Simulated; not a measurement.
Starting geometry of a relaxation of a model of amorphous Si₂₄O₅₁Sc₂, as a machine-learned potential (CHGNet) left it. It is a model cell: composition and starting density were chosen by hand, and all elements were melted together.

```yaml
crystal:
  lattice:
    - [10.48348, 0.00000, 0.00000]
    - [0.00000, 10.48348, 0.00000]
    - [0.00000, 0.00000, 10.48348]
  atoms:
    - { symbol: Si, position: [0.27619, 0.26936, 0.52021] }
    - { symbol: Si, position: [0.01711, 0.58866, 0.55796] }
    - { symbol: Si, position: [0.67496, 0.01559, 0.66168] }
    - { symbol: Si, position: [0.76620, 0.47314, 0.42811] }
    - { symbol: Si, position: [0.06853, 0.03221, 0.09269] }
    - { symbol: Si, position: [0.27683, 0.97353, 0.24398] }
    - { symbol: Si, position: [0.53211, 0.59452, 0.31040] }
    - { symbol: Si, position: [0.50551, 0.87879, 0.32990] }
    - { symbol: Si, position: [0.71791, 0.72279, 0.96146] }
    - { symbol: Si, position: [0.02909, 0.32113, 0.64942] }
    - { symbol: Si, position: [0.38947, 0.24387, 0.23649] }
    - { symbol: Si, position: [0.20713, 0.91252, 0.77996] }
    - { symbol: Si, position: [0.81568, 0.20117, 0.50656] }
    - { symbol: Si, position: [0.73718, 0.17247, 0.91429] }
    - { symbol: Si, position: [0.91258, 0.81878, 0.14135] }
    - { symbol: Si, position: [0.90526, 0.05069, 0.29693] }
    - { symbol: Si, position: [0.59297, 0.57729, 0.64550] }
    - { symbol: Si, position: [0.32985, 0.54771, 0.53136] }
    - { symbol: Si, position: [0.62484, 0.45286, 0.91662] }
    - { symbol: Si, position: [0.03956, 0.13778, 0.85597] }
    - { symbol: Si, position: [0.81942, 0.76846, 0.69446] }
    - { symbol: Si, position: [0.38972, 0.49004, 0.07936] }
    - { symbol: Si, position: [0.64262, 0.10637, 0.18594] }
    - { symbol: Si, position: [0.31335, 0.98739, 0.52116] }
    - { symbol: O, position: [0.11974, 0.27940, 0.52828] }
    - { symbol: O, position: [0.27340, 0.57409, 0.02733] }
    - { symbol: O, position: [0.01944, 0.71023, 0.12818] }
    - { symbol: O, position: [0.32864, 0.10861, 0.18805] }
    - { symbol: O, position: [0.65209, 0.09429, 0.02718] }
    - { symbol: O, position: [0.22196, 0.98509, 0.38983] }
    - { symbol: O, position: [0.68707, 0.12295, 0.54844] }
    - { symbol: O, position: [0.48121, 0.58352, 0.16577] }
    - { symbol: O, position: [0.56734, 0.74089, 0.35454] }
    - { symbol: O, position: [0.25259, 0.89473, 0.62863] }
    - { symbol: O, position: [0.89890, 0.89512, 0.28055] }
    - { symbol: O, position: [0.79048, 0.32006, 0.40944] }
    - { symbol: O, position: [0.95433, 0.93986, 0.04371] }
    - { symbol: O, position: [0.77135, 0.77574, 0.09804] }
    - { symbol: O, position: [0.88754, 0.25779, 0.63213] }
    - { symbol: O, position: [0.44184, 0.61735, 0.62044] }
    - { symbol: O, position: [0.32616, 0.40085, 0.58758] }
    - { symbol: O, position: [0.48494, 0.42566, 0.97451] }
    - { symbol: O, position: [0.08334, 0.01326, 0.77490] }
    - { symbol: O, position: [0.78920, 0.12884, 0.22680] }
    - { symbol: O, position: [0.68651, 0.70115, 0.64758] }
    - { symbol: O, position: [0.33843, 0.36324, 0.15517] }
    - { symbol: O, position: [0.67313, 0.52368, 0.31252] }
    - { symbol: O, position: [0.08340, 0.26761, 0.78415] }
    - { symbol: O, position: [0.59762, 0.49032, 0.77106] }
    - { symbol: O, position: [0.32014, 0.13244, 0.58146] }
    - { symbol: O, position: [0.03427, 0.10353, 0.22580] }
    - { symbol: O, position: [0.80091, 0.92172, 0.66282] }
    - { symbol: O, position: [0.45165, 0.94522, 0.45944] }
    - { symbol: O, position: [0.66505, 0.48313, 0.54558] }
    - { symbol: O, position: [0.17971, 0.92468, 0.13081] }
    - { symbol: O, position: [0.60062, 0.97377, 0.25302] }
    - { symbol: O, position: [0.94963, 0.71550, 0.62249] }
    - { symbol: O, position: [0.82698, 0.74546, 0.84873] }
    - { symbol: O, position: [0.17584, 0.60097, 0.52034] }
    - { symbol: O, position: [0.40618, 0.54690, 0.39332] }
    - { symbol: O, position: [0.70254, 0.56863, 0.98278] }
    - { symbol: O, position: [0.38196, 0.85950, 0.23494] }
    - { symbol: O, position: [0.15944, 0.78224, 0.84806] }
    - { symbol: O, position: [0.11666, 0.13616, 0.99153] }
    - { symbol: O, position: [0.01630, 0.47449, 0.66403] }
    - { symbol: O, position: [0.71160, 0.32316, 0.92770] }
    - { symbol: O, position: [0.32780, 0.96660, 0.86313] }
    - { symbol: O, position: [0.88764, 0.14458, 0.89747] }
    - { symbol: O, position: [0.54398, 0.94094, 0.68516] }
    - { symbol: O, position: [0.90827, 0.54356, 0.44712] }
    - { symbol: O, position: [0.33681, 0.26747, 0.37869] }
    - { symbol: O, position: [0.58807, 0.79971, 0.92900] }
    - { symbol: O, position: [0.91011, 0.09441, 0.44378] }
    - { symbol: O, position: [0.66433, 0.10527, 0.79508] }
    - { symbol: O, position: [0.54560, 0.22224, 0.22507] }
    - { symbol: Sc, position: [0.51213, 0.95897, 0.87038] }
    - { symbol: Sc, position: [0.17813, 0.73165, 0.02582] }
```

Level of theory: PBE, scalar-relativistic without spin-orbit coupling (plane waves to 420 eV, PAW). Sampling: the zone centre alone; Fermi-Dirac width 0.02 eV; no spin polarisation. The cell may change its shape at fixed volume.

Neighbours within Si-Si 2.60 Å, Si-O 1.90 Å, Si-Sc 2.93 Å, O-O 1.58 Å, O-Sc 2.60 Å, Sc-Sc 3.41 Å count as bonded. Two cations that share two anions don't count as bonded, nor two that share one unless they lie closer than Si-Si 2.38 Å, Si-Sc 2.85 Å, Sc-Sc 3.32 Å.

What does the relaxation do?

The energy falls by 20 meV/atom in 28 steps, and the largest force component goes from 0.49 to 0.012 eV/Å. The calculation finished and met its thresholds. The cubic cell distorts at fixed volume, to lattice vectors (10.07, 0.08, 0.40), (0.08, 10.35, 0.04) and (0.40, 0.04, 11.08) Å. Stress components of up to 0.7 GPa stay. Mean coordination at one set of cut-offs (metal atoms count anions alone where O, N, F or Cl are present): Si 4.00 to 4.00, O 2.04 to 2.06, Sc 4.00 to 4.50.

How do the atoms move (Å, apart from the cell's own change and a common shift)?


```tsv
atom	dx	dy	dz
O67	-0.28	-0.53	0.10
O63	-0.27	-0.33	-0.26
O26	0.23	0.28	0.15
Si12	-0.16	-0.29	-0.12
O33	0.24	0.00	-0.22
Sc77	0.00	0.09	-0.30
O66	0.05	0.04	-0.28
O32	0.20	-0.15	0.13
O39	-0.01	-0.27	0.05
O36	0.15	-0.02	0.21
O35	-0.12	0.05	-0.22
O47	0.20	-0.09	0.11
Sc76	-0.23	-0.09	-0.01
O65	-0.23	-0.07	0.00
O46	-0.16	0.13	0.11
O31	-0.11	0.07	0.18
O73	-0.12	-0.12	-0.14
O74	-0.11	-0.09	0.17
O69	-0.17	0.07	0.11
O75	-0.02	0.21	0.00
O44	0.03	0.21	-0.02
O61	0.02	0.05	-0.20
O29	-0.01	0.18	0.10
O53	0.07	-0.19	-0.02
O49	-0.18	0.06	0.05
O58	0.00	0.18	-0.07
O38	-0.02	0.07	-0.17
Si22	0.07	0.08	0.15
O45	-0.06	0.07	0.16
O37	0.17	0.05	-0.05
Si3	-0.11	0.07	0.13
O60	0.14	0.07	0.10
Si7	0.18	-0.03	0.00
Si23	0.02	0.18	-0.01
O64	0.12	0.00	-0.13
Si5	0.16	0.06	-0.04
O41	0.13	-0.10	-0.05
O50	0.03	-0.09	-0.13
O56	0.03	0.16	0.00
O42	0.04	-0.04	0.15
O55	0.15	0.03	0.03
O27	0.03	0.01	-0.15
Si15	-0.01	0.05	-0.14
Si4	0.09	0.00	0.12
Si11	-0.09	0.11	0.02
O72	-0.11	0.04	0.08
Si16	-0.04	0.06	-0.11
Si10	-0.08	-0.08	0.06
Si24	-0.02	-0.11	-0.06
O51	0.06	0.05	-0.10
O70	0.10	0.03	0.07
O59	0.03	-0.08	0.08
Si8	0.10	-0.01	-0.06
Si13	0.02	-0.09	0.08
Si17	-0.06	0.05	0.09
O62	0.09	-0.01	0.07
O54	0.00	0.08	0.08
O34	-0.02	-0.10	-0.04
Si19	-0.01	0.05	-0.09
O71	-0.09	0.06	-0.02
Si9	-0.01	0.08	-0.06
Si18	0.08	-0.05	0.04
O40	-0.09	0.02	0.04
O28	0.02	0.04	0.09
O52	-0.04	0.08	-0.02
Si21	-0.02	0.08	0.03
O68	-0.01	-0.08	0.04
Si2	-0.02	-0.05	0.06
O43	-0.01	-0.07	0.01
O25	-0.01	0.01	0.07
Si20	0.05	-0.05	0.01
O48	-0.01	-0.04	-0.05
Si1	0.04	-0.04	-0.02
Si14	-0.06	0.00	-0.01
Si6	0.01	-0.01	0.05
O30	-0.01	-0.04	0.03
O57	0.01	0.03	-0.02
```
